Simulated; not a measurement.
**Worked sum: surface energy of the SnO2(110) slab, the mean of its two faces**

Subject: the surface energy of the SnO2(110) slab, the mean of its two faces. Reaction: 4 SnO2 (rutile) → cell A.

A: a slab of SnO2 (rutile, P4₂/mnm) cut along (110), 12 atoms, rectangular cell of 3.24 × 6.83 Å (22.1 Å²), symmetry Pmma within 0.02 Å, 6.4 Å thick under 16 Å of vacuum, in-plane vectors held at the crystal's; planes from bottom to top: (O | Sn2O2 | O) × 2; all atoms within 0.5 Å of the crystal's sites, in a cell too small to show a reconstruction; spin state with PBE: run without spin.

Method: PAW, neutral cells at 0 K with nuclei at rest, on structures from PBE. The program runs with its PAW set soft_1. Other levels take these structures. The lattices are those relaxed with PBE, so at other levels the solids can be strained, which adds to the spread. A dispersion term (D3(BJ), or D4 for r2SCAN) was computed beside these levels and is taken off wherever the name lacks it. Space groups of crystals are read within 0.01 Å. Spin-orbit coupling is left out.

Total energies of the cells in eV, at zero smearing width. They compare only within one column; the weights balance every element.

| cell | atoms | weight | r2SCAN | RPBE |
|---|---|---|---|---|
| A: SnO2(110) slab | 12 | +1 | -28701.69044 | -28682.43391 |
| SnO2 (rutile) | 6 | −2 | -14352.49346 | -14342.13526 |

r2SCAN: (-28701.69044) − 2 × (-14352.49346) = 3.2965 eV; dividing by 2 × 22.106 Å² and converting at 16.022 J/m² per eV/Å² gives 1.19 J/m².

RPBE: (-28682.43391) − 2 × (-14342.13526) = 1.8366 eV; dividing by 2 × 22.106 Å² and converting at 16.022 J/m² per eV/Å² gives 0.67 J/m².
